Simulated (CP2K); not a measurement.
CP2K run on CdI2 (P-3m1, 3 atoms in the cell): self-consistent single point.

Method of the run: PBEsol, GPW, DZVP-MOLOPT-SR-GTH basis, GTH-PBE potentials (GTH_POTENTIALS) (CP2K).

The change in words: lattice scaled by 0.98. Reference geometry:
```
CdI2
1.0
    4.29101     0.00000     0.00000
   -2.14550     3.71612     0.00000
    0.00000     0.00000     7.30358
Cd I
1 2
Cartesian
  0.00000   0.00000   0.00000
  0.00000   2.47742   1.72211
  2.14551   1.23871   5.58147
```

Reference input (self-consistent single point, DFT PBEsol, GPW, DZVP-MOLOPT-SR-GTH basis, GTH-PBE potentials (GTH_POTENTIALS)): CUTOFF = 500 Ry; REL_CUTOFF = 40 Ry; SMEAR/METHOD = FERMI_DIRAC; ELECTRONIC_TEMPERATURE = 116.05 K; KPOINTS/SCHEME = MONKHORST-PACK 5 5 3; XC_FUNCTIONAL = PBE:PBESOL; Cd/BASIS_SET = DZVP-MOLOPT-SR-GTH-q12; Cd/POTENTIAL = GTH-PBE-q12; I/BASIS_SET = DZVP-MOLOPT-SR-GTH-q7; I/POTENTIAL = GTH-PBE-q7; METHOD = GPW; EPS_DEFAULT = 1e-10. This run's input differs from it in these lines:

```diff
@@ -66,5 +66,5 @@
     &CELL
-      A 4.29101000 0.00000000 0.00000000
-      B -2.14550500 3.71612400 0.00000000
-      C 0.00000000 0.00000000 7.30358000
+      A 4.20519000 0.00000000 0.00000000
+      B -2.10259500 3.64180200 0.00000000
+      C 0.00000000 0.00000000 7.15750800
       PERIODIC XYZ
@@ -73,4 +73,4 @@
       Cd       0.00000000     0.00000000     0.00000000
-      I       -0.00000215     2.47741724     1.72211113
-      I        2.14550715     1.23870676     5.58146887
+      I       -0.00000210     2.42786921     1.68766881
+      I        2.10259710     1.21393279     5.46983919
     &END COORD
```

The program printed (abridged):

```
 SCF WAVEFUNCTION OPTIMIZATION

  Step     Update method      Time    Convergence         Total energy    Change
     1 NoMix/Diag. 0.30E+00      -     1.62283472       -69.0506634701 -6.91E+01
     2 Broy./Diag. 0.30E+00      -     0.01951605       -69.2038888217 -1.53E-01
     3 Broy./Diag. 0.30E+00      -     0.10727221       -69.0131904993  1.91E-01
     4 Broy./Diag. 0.30E+00      -     0.01027823       -68.9346575958  7.85E-02
     5 Broy./Diag. 0.30E+00      -     0.00654790       -68.9691336245 -3.45E-02
     6 Broy./Diag. 0.30E+00      -     0.00405053       -68.9599548786  9.18E-03
   [... 7 lines left out ...]
    14 Broy./Diag. 0.30E+00      -     0.00000994       -68.9250689122  4.93E-05
    15 Broy./Diag. 0.30E+00      -     0.00000747       -68.9250472076  2.17E-05
    16 Broy./Diag. 0.30E+00      -     0.00000546       -68.9250185238  2.87E-05
    17 Broy./Diag. 0.30E+00      -     0.00000088       -68.9250093569  9.17E-06
  *** SCF run converged in    17 steps ***

  Overlap energy of the core charge distribution:               0.00000000009831
  Self energy of the core charge distribution:               -123.22413404304405
  Core Hamiltonian energy:                                     33.95479760435185
  Hartree energy:                                              31.36355029091006
  Exchange-correlation energy:                                -11.01922320921929
  Electronic entropic energy:                                  -0.00000000000000
  Fermi energy:                                                 0.11619055544081

  Total energy:                                               -68.92500935690312
  Total energy (extrapolated to T->0):                        -68.92500935690312

   [... lines left out ...]

 STRESS| Analytical stress tensor [bar]
 STRESS|                        x                   y                   z
 STRESS|      x        1.64543902369E+04   2.25661786774E+00   1.49995622266E-01
 STRESS|      y        2.25661786774E+00   1.64569108949E+04  -1.14825723505E-01
 STRESS|      z        1.49995622266E-01  -1.14825723505E-01   1.56783035084E+04
 STRESS| 1/3 Trace                                             1.61965348801E+04
```

The run converged in 17 iterations. Against the reference run the free energy rises by 7.2 meV/atom, the pressure goes from -0.48 to 1.62 GPa, the largest force goes from 0.030 to 0.357 eV/Å and the gap on the mesh goes from 2.437 to 2.535 eV.

The starting cell comes from a database of computed structures (which also holds hypothetical and non-ambient phases and stackings), without a prior relaxation at this level. For this run, on top of that: lattice scaled by 0.98. Spin-orbit coupling is off. Values carry the incompleteness of an atom-centred basis. The potentials were made for another functional than the one used.
